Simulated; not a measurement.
**Band edges of wurtzite InP (P6_3mc) under biaxial stress in the basal plane**

Cell and atoms are relaxed with PBEsol to each stress (compression positive); bands and masses by r2SCAN with spin-orbit coupling, rigid bands (plane waves, PAW). Strains are changes of length against the unloaded cell.

Space group P6₃mc (No. 186); a = b = 4.149 Å, c = 6.810 Å, α = β = 90.00°, γ = 120.00°

| atom | site | symmetry | x | y | z |
|---|---|---|---|---|---|
| In | 2b | 3m. | 0.3333 | 0.6667 | 0.0002 |
| P | 2b | 3m. | 0.3333 | 0.6667 | 0.3748 |

| stress (GPa) | strain c (%) | strain basal x (%) | gap (eV) | mₑ* c | mₑ* basal x | mₕ* c | mₕ* basal x |
|---|---|---|---|---|---|---|---|
| -4.00 | -1.69 | 3.16 | 0.873 | 0.120 | 0.097 | 0.186 | 0.94 |
| -3.00 | -1.25 | 2.30 | 0.981 | 0.082 | 0.088 | 0.26 | 0.97 |
| -2.00 | -0.82 | 1.49 | 1.080 | 0.082 | 0.092 | 0.53 | 0.91 |
| -1.00 | -0.41 | 0.73 | 1.141 | 0.084 | 0.097 | 0.88 | 0.77 |
| 0 | 0 | 0 | 1.166 | 0.084 | 0.102 | 1.04 | 0.68 |
| 1.00 | 0.40 | -0.70 | 1.180 | 0.084 | 0.108 | 1.08 | 0.64 |
| 2.00 | 0.79 | -1.37 | 1.180 | 0.083 | 0.113 | 1.09 | 0.61 |
| 3.00 | 1.18 | -2.02 | 1.169 | 0.082 | 0.119 | 1.09 | 0.60 |

c is the normal of the loaded plane; basal y strains as basal x. Masses are conductivity masses at 300 K in electron masses.

Question: From the two loads next to zero, find the biaxial modulus and the ratio of out-of-plane to in-plane strain.

Answer: Between -1.00 and 1.00 GPa the strain along basal x changes by -1.43 % and that along c by 0.81 %. The modulus is 2.00/0.0143 = 140 GPa and the ratio of the strains 0.57 (PBEsol, atoms relaxed).

Question: Is the response still linear at the largest tension?

Answer: The modulus predicts 2.86 % at -4.00 GPa; the table has 3.16 %, so the crystal is softer there.

Question: How does the gap move on either side of zero load?

Answer: Under tension it falls, on average by (1.080 − 1.166) eV over -2.00 GPa = 43 meV/GPa, or about -5.8 eV per unit strain, and the fall steepens with load. Under compression it rises slightly, from 1.166 to 1.180 eV at 1.00 GPa, is level to 2.00 GPa and is back at 1.169 eV at 3.00 GPa. These changes are close to the resolution of about 0.01 eV, and no single slope describes them.

Question: Take the carrier density and the relaxation time as fixed, so that ρ ∝ m*. What gauge factor (Δρ/ρ)/ε follows for current along basal x at the loads next to zero?

Answer: holes at -1.00 GPa: (0.77/0.68 − 1)/0.0073 ≈ 18. These are means over a finite load; the small-strain gauge factor differs, most where the load has already emptied the upper valleys or bands. Carriers and loads whose mass moves by under 12 % aren't resolved and aren't listed. The change of shape, which adds a term of order 1 to 2, and that of the scattering between valleys or bands are left out.

Masses are those of dilute carriers in rigid bands with one relaxation time, without polarons. Third decimals of gaps are kept for the arithmetic. Every relaxation keeps the wurtzite phase (space group P6_3mc under this load), so a transition, a distortion that breaks the symmetry or fracture can't show.

InP (P6_3mc) is not the form stable at room temperature and pressure; it is a metastable, high-pressure, high- or low-temperature or hypothetical form.
